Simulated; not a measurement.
# A self-consistent single point of LaSi2 (I4_1/amd, 6 atoms in the cell) with the unnamed code

Method: PBEsol, PAW files made with PBE (plane waves; the unnamed code).

Input:

Unnamed-code input:
```yaml
# LaSi2
crystal:
  lattice:
    - [-2.194170, 2.194170, 6.805085]
    - [2.194170, -2.194170, 6.805085]
    - [2.194170, 2.194170, -6.805085]
  atoms:
    - { symbol: La, position: [0.500000, 0.500000, 0.000000] }
    - { symbol: La, position: [0.250000, 0.750000, 0.500000] }
    - { symbol: Si, position: [0.835770, 0.335770, 0.500000] }
    - { symbol: Si, position: [0.085770, 0.085770, 0.000000] }
    - { symbol: Si, position: [0.914230, 0.914230, 0.000000] }
    - { symbol: Si, position: [0.664230, 0.164230, 0.500000] }
kpoints:
  mp_grid: { grid: [7, 7, 7] }
hamiltonian:
  xc: pbesol
  pseudopotentials: { paw: { folder: ./paw }, kind: paw }
scf:
  occupations: { method: fermi_dirac, width: 0.1 eV }
output:
  forces: true
  eigenvalues: true
  stress: true
```

Log, with long lists cut:

```
WARN basis.ecutwfc = 420 eV, the default
WARN dft: RAYON_NUM_THREADS=1 ignored (pool sized by the plan → 1); use --threads N
basis.fft_grid_basis auto: the FFT boxes are laid along the combinations [[1, 0, 1], [0, 1, 1], [0, 0, 1]] of the cell's own vectors, 4.388, 4.388 and 7.479 Å …
Pseudopotentials: kind: paw
Pseudopotential: La, paw, valence charge 11
Pseudopotential: Si, paw, valence charge 4
Crystal: 6 atoms, lattice volume = 131.049 Å³
Basis set: ecut = 420 eV, 2599 PW (Γ), FFT grids on a1+a3, a2+a3, a3, exchange–correlation on 60×60×100 points (8 copies of the dense FFT grid, shifted against one another)
Bands: 25, of which v1, the nominal top of the filled ones, is band 19 counted from 1 (18 counted from 0)
Symmetry: 16 space group operations
Space group: I41/amd (ITA 141), of the structure as read, at distance tolerance 5.1e-5 Å
k-points: 40 of 343
PAW frozen core: La, regenerated for the run's functional, and the local potential with it
PAW frozen core: Si, regenerated for the run's functional, and the local potential with it
Initial density: superposition of atomic densities (chi_scale 0.1, normalization cell, long waves kept (reshape's long-wave potential 0.00 eV rms))
Initial wavefunctions: pseudopotential atomic-orbital guess
Eigensolver: davidson
Functional: x = pbesol(κ = 0.804, μ = 0.12345679012345678), c = pbesol(β = 0.046)
SCF iter   1: F=—  HF=-14813.467924 eV  |F-HF|=—  |Δ(HF+E_count)|=         —  Δρ=2.27e-2  dr2=7.21e-1  ethr=3.10e-3  ⟨swp⟩=7.3  Hψ=5927  notcnv=0
all-band conjugate gradients solve this SCF's bands
preconditioner: auto → Kerker (q_TF=auto, 2.220 Å⁻¹)
SCF iter   2: F=—  HF=-14813.326161 eV  |F-HF|=—  |Δ(HF+E_count)|=   1.42e-1  Δρ=1.37e-2  dr2=2.31e-1  ethr=1.90e-3  ⟨swp⟩=3.0  Hψ=1613  notcnv=0
SCF iter   3: F=—  HF=-14813.259958 eV  |F-HF|=—  |Δ(HF+E_count)|=   6.62e-2  Δρ=1.52e-3  dr2=2.83e-3  ethr=6.07e-4  ⟨swp⟩=3.2  Hψ=1732  notcnv=0
SCF iter   4: F=—  HF=-14813.259646 eV  |F-HF|=—  |Δ(HF+E_count)|=   3.11e-4  Δρ=4.85e-4  dr2=3.70e-4  ethr=7.43e-6  ⟨swp⟩=2.4  Hψ=1444  notcnv=0
SCF iter   5: F=—  HF=-14813.259585 eV  |F-HF|=—  |Δ(HF+E_count)|=   6.08e-5  Δρ=7.76e-5  dr2=1.24e-5  ethr=9.75e-7  ⟨swp⟩=2.4  Hψ=1768  notcnv=0  defer=1
SCF iter   6: F=—  HF=-14813.259593 eV  |F-HF|=—  |Δ(HF+E_count)|=   7.12e-6  Δρ=1.55e-5  dr2=3.43e-7  ethr=3.26e-8  ⟨swp⟩=2.2  Hψ=1679  notcnv=0
SCF iter   7: F=-14813.259593 eV  HF=-14813.259593 eV  |F-HF|=1.41e-9  |Δ(HF+E_count)|=   1.92e-8  Δρ=3.28e-6  dr2=1.93e-8  ethr=2.63e-10  ⟨swp⟩=9.2  Hψ=5053  notcnv=0
SCF 1 converged in 7 iterations: F = -14813.259593 eV  dr2 = 1.93e-8
SCF converged after 7 iterations
Free energy (F): -14813.259593 eV
Harris-Foulkes:  -14813.259593 eV  (|F-HF|=1.41e-9)
Internal energy: -14813.169205 eV  (E = F + TS)
E sigma→0 (E₀):  -14813.214399 eV
Entropy (-TS):   -0.090387 eV (-15.065 meV/atom)
Fermi energy:    10.693117 eV
--- Per-component energies (eV) ---
  E_band       = -18.927203
  E_kinetic    = 535.791645
  E_local      = -639.534643  (includes V_loc(G=0)·N_el)
  E_nonlocal   = 268.809902
  E_hartree    = 227.681022
  E_xc         = -509.800023
  E_vxc        = -483.829086  (∫ρ·V_xc dr)
  E_paw        = -12648.850488  (= ΣΔE_a)
  E_vpaw       = -155.525494  (= ΣTr[D̂ρ^β])
  E_aug_tail   = 0.000149  (compensation charges beyond the density's cutoff)
  E_ewald      = -2047.731085
  E_core_change = 0.464315  (= ΣΔE_core)
  E_smearing   = -0.090387  (= −TS)
  E_closure    = 0.000000  (closes the sum)
  Σ components = -14813.259593   (vs F -14813.259593, Δ=0.00e0)
--- Forces (eV/Å), atoms counted from 1 ---
  atom   1  La     0.00000000     0.00000000    -0.00000000
  atom   2  La     0.00000000     0.00000000     0.00000000
  atom   3  Si     0.00000000     0.00000000     0.05553230
  atom   4  Si    -0.00000000     0.00000000     0.05553230
  atom   5  Si    -0.00000000    -0.00000000    -0.05553230
  atom   6  Si     0.00000000     0.00000000    -0.05553230
  max |Σ_I F_I| component: 6.94e-18 eV/Å
--- Stress (GPa, compression-positive) ---
       -3.139074       0.000000       0.000000
        0.000000      -3.139074      -0.000000
        0.000000       0.000000      -1.359923
  P = ⅓ Tr σ = -2.5460 GPa (-25.460 kbar)
  The stress holds the Pulay correction. Without it, at fixed plane waves, as pw.x and ABINIT print it: P = -2.5517 GPa
--- Band table (eV; the first three rows and the last of 40) ---
  k-point 0: bands = ["-21.8673", "-21.8077", "-6.0620", "-5.5724", "-5.5724", "-5.5445", "-5.5445", "-5.3665", "-0.5863", "2.1638", "2.5537", "7.0338", "7.0338", "7.8282", "8.2902", "8.3263", "8.3263", "9.5519", "9.9793", "11.0159", "11.3059", [...]
  k-point 1: bands = ["-21.8596", "-21.8063", "-6.0061", "-5.6439", "-5.6418", "-5.6201", "-5.5892", "-5.3616", "-0.2155", "2.1687", "2.6400", "6.1601", "6.1608", "7.5158", "8.2737", "8.5915", "9.1734", "9.9633", "10.2008", "10.7876", "10.9558", [...]
  k-point 2: bands = ["-21.8410", "-21.8047", "-5.8991", "-5.7860", "-5.7736", "-5.7062", "-5.6556", "-5.3875", "0.4762", "2.1736", "2.3559", "5.1569", "6.0493", "6.7598", "7.7607", "8.8509", "9.0041", "9.5251", "10.6935", "11.2036", "11.2070", [...]
  k-point 39: bands = ["-21.8367", "-21.8340", "-5.8193", "-5.7381", "-5.6331", "-5.6313", "-5.5122", "-5.4697", "0.4083", "0.4575", "4.8100", "5.3078", "6.6044", "7.0122", "8.1606", "8.2631", "8.4293", "9.2691", "10.0706", "10.2103", "11.7628", [...]
```

The run converged in 7 iterations.

The starting cell comes from a database of computed structures (which also holds hypothetical and non-ambient phases and stackings), without a prior relaxation at this level. The unnamed code's pressure includes its estimate of the finite-basis (Pulay) stress.
